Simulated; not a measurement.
System: interstitial Li in RbBr (Fm-3m) (charge state +1). These are PBE, PAW (plane waves to 420 eV) values and carry that method's errors.

Settings: 64 host sites, the relaxed PBE lattice, the Γ point alone, smearing 0.01 eV, spin-restricted, no image-charge correction. Static, classical nuclei. The charge state is imposed; whether it is stable for some Fermi level was not computed. Sites that were not tried may lie lower.

Barriers: single points on a 2×2×2 k-point mesh shifted by half a step at the bands' geometries.

Relaxed starting cell (atoms counted from 1):

```xyz
65
Lattice="14.0270 0.0000 0.0000 0.0000 14.0270 0.0000 0.0000 0.0000 14.0270" Properties=species:S:1:pos:R:3 pbc="T T T"
Rb    -0.2414     0.2351     0.2366
Rb     0.0195    -0.0247     7.0419
Rb     0.0233     7.0387    -0.0244
Rb    -0.0135     6.9713     6.9765
Rb     6.9848    -0.0229    -0.0264
Rb     7.0549     0.0100     6.9722
Rb     7.0537     6.9718     0.0122
Rb     7.0090     7.0152     7.0185
Br     3.2385    -0.2665    -0.2664
Br     3.5204     0.0146     6.9297
Br     3.5211     6.9313     0.0172
Br     3.4901     7.0577     7.0582
Br    10.4354     0.0174     0.0182
Br    10.5614    -0.0141     7.0582
Br    10.5630     7.0594    -0.0098
Br    10.5182     7.0160     7.0186
Rb    -0.0124     3.5483     3.5505
Rb     0.0187     3.4798    10.5451
Rb     0.0215    10.5450     3.4839
Rb    -0.2425    10.2810    10.2838
Rb     7.0080     3.5062     3.5071
Rb     7.0532     3.5499    10.5126
Rb     7.0513    10.5129     3.5506
Rb     6.9844    10.5459    10.5424
Br     3.4896     3.4629     3.4632
Br     3.5200     3.5874    10.5046
Br     3.5197    10.5044     3.5847
Br     3.2400    10.7829    10.7845
Br    10.5180     3.5084     3.5095
Br    10.5607     3.4648    10.5385
Br    10.5618    10.5366     3.4641
Br    10.4352    10.5047    10.5053
Rb     3.4807    -0.0234     3.4813
Rb     3.7418     0.2359    10.2821
Rb     3.5135     6.9725     3.5508
Rb     3.4781     7.0398    10.5432
Rb    10.4757     0.0127     3.5492
Rb    10.5441    -0.0227    10.5451
Rb    10.5197     7.0182     3.5089
Rb    10.4775     6.9749    10.5143
Br    -0.0191     0.0159     3.5887
Br     0.2633    -0.2663    10.7813
Br     0.0111     7.0592     3.4643
Br    -0.0194     6.9333    10.5062
Br     6.9662    -0.0123     3.4624
Br     7.0887     0.0174    10.5040
Br     7.0089     7.0172     3.5075
Br     6.9660     7.0592    10.5375
Rb     3.4826     3.4792    -0.0253
Rb     3.5131     3.5495     6.9728
Rb     3.7409    10.2810     0.2354
Rb     3.4798    10.5428     7.0416
Rb    10.4756     3.5496     0.0132
Rb    10.5191     3.5050     7.0201
Rb    10.5423    10.5455    -0.0242
Rb    10.4760    10.5112     6.9759
Br    -0.0175     3.5874     0.0188
Br     0.0112     3.4633     7.0584
Br     0.2594    10.7846    -0.2690
Br    -0.0181    10.5020     6.9336
Br     6.9667     3.4636    -0.0110
Br     7.0084     3.5056     7.0172
Br     7.0915    10.5048     0.0166
Br     6.9656    10.5342     7.0574
Li     1.7510    12.2720    12.2712
```
Cell charge +1.

End state 1 differs by these moves (Å; atoms that move under 0.08 Å are left out):

```tsv
atom	element	Δx	Δy	Δz
1	Rb	0.26	-0.26	-0.26
2	Rb	-0.26	0.27	-0.26
3	Rb	-0.04	-0.07	0.07
4	Rb	0.03	0.07	0.07
5	Rb	0.07	0.03	0.07
6	Rb	-0.07	-0.03	0.07
9	Br	0.28	0.29	0.35
10	Br	-0.28	-0.28	0.36
11	Br	-0.03	0.13	-0.06
12	Br	0.03	-0.12	-0.06
13	Br	0.13	-0.03	-0.06
14	Br	-0.13	0.03	-0.06
17	Rb	0.00	0.00	-0.08
20	Rb	0.00	0.01	0.48
23	Rb	0.00	0.00	-0.08
25	Br	0.00	0.00	0.09
27	Br	0.00	0.00	-0.16
28	Br	0.00	0.01	-0.52
31	Br	0.00	0.00	0.09
34	Rb	0.00	0.01	0.48
35	Rb	0.00	0.00	-0.08
37	Rb	0.00	0.00	-0.08
41	Br	0.00	0.00	-0.16
42	Br	0.00	0.01	-0.52
43	Br	0.00	0.00	0.09
45	Br	0.00	0.00	0.09
49	Rb	0.03	0.07	0.07
50	Rb	-0.04	-0.07	0.07
51	Rb	-0.26	0.27	-0.26
52	Rb	0.26	-0.26	-0.26
55	Rb	-0.07	-0.03	0.07
56	Rb	0.07	0.03	0.07
57	Br	0.03	-0.12	-0.06
58	Br	-0.03	0.13	-0.06
59	Br	-0.28	-0.28	0.36
60	Br	0.28	0.29	0.35
63	Br	-0.13	0.03	-0.06
64	Br	0.13	-0.03	-0.06
65	Li	0.00	0.01	-3.50
```

**Question.** Predict the forward and backward barriers to end state 1 from PBE, PAW.

**Answer.** forward 0.74 eV, backward 0.74 eV; at the saddle point atom 65 has neighbours 2 Br at 2.31 Å. The saddle point's order was not checked, and it lies on a symmetry element of the cell, where a band can be held.
